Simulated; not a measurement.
zinc blende CdS, (001) cell, strained to Ge (CdS held in this type, which need not be the stable form; held in plane at the lattice of Ge): strain -2.68 and -2.68 % in plane, +3.72 % along the normal after relaxing.

```xyz
4
Lattice="4.0777 0.0000 0.0000 0.0000 4.0777 0.0000 0.0000 0.0000 6.1459" Properties=species:S:1:pos:R:3 pbc="T T T"
Cd     0.0000     0.0000     0.0000
S      2.0388     0.0000     1.5365
Cd     2.0388     2.0388     3.0729
S      0.0000     2.0388     4.6094
```

Methods: PBE (plane waves to 420 eV, PAW); PBE with spin-orbit coupling (plane waves to 420 eV, PAW); HSE06 (plane waves to 420 eV, PAW). Geometries and values that name no level are of the first. Values not marked SOC have no spin–orbit coupling; PBE gaps are too small against experiment. Its k-point mesh 8×8×5, Fermi–Dirac width 0.01 eV. HSE06 ran on meshes of its own (5×5×3); its edges and gaps are taken over the mesh and over extra points off it, mostly where PBE has its edges.

All levels ran on one geometry.

```tsv
level	mesh	gap (eV)	valence edge over the mean potential (eV)	conduction edge (eV)
PBE	8×8×5	1.00	1.11	2.12
HSE06	5×5×3	…	…	…
PBE+SOC	8×8×5	0.99	1.13	2.12
```

Question: Fill in the missing entries.

Answer: 
- HSE06, gap (eV): 2.01
- HSE06, valence edge over the mean potential (eV): 0.47
- HSE06, conduction edge (eV): 2.48
